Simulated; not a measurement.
Start from a 9-atom supercell of TiB2 (space group P6/mmm, No. 191; a = 3.017 Å, c = 3.185 Å) at its relaxed geometry.

Level of theory: PBEsol/PAW, no spin-orbit coupling.

One neutral defect a cell, atoms relaxed at fixed cell.

One change was made to it. Results:

```tsv
quantity	base	after
largest displacement of a host atom from its site in the perfect cell	–	0.04 Å
pressure	0.0 GPa	7.3 GPa
```

What was done to the base?
A) B interstitial (started 1.53 Å from the nearest host atom), symmetric start
B) B vacancy
C) Ti vacancy, symmetric start
D) H interstitial (started 1.59 Å from the nearest host atom)

D, H interstitial (started 1.59 Å from the nearest host atom). For comparison, the pressure in the other runs: B interstitial (started 1.53 Å from the nearest host atom), symmetric start gives 33.2 GPa; Ti vacancy, symmetric start gives -4.6 GPa; B vacancy gives -0.7 GPa.

In so small a cell the defect repeats every few ångströms: this is an ordered compound, not a dilute defect. The mesh was chosen for an insulator and is coarse for the gapless case. Defects with a symmetric start kept the site's symmetry and may sit on a saddle; the others started slightly shaken. The final runs are not spin-polarised.
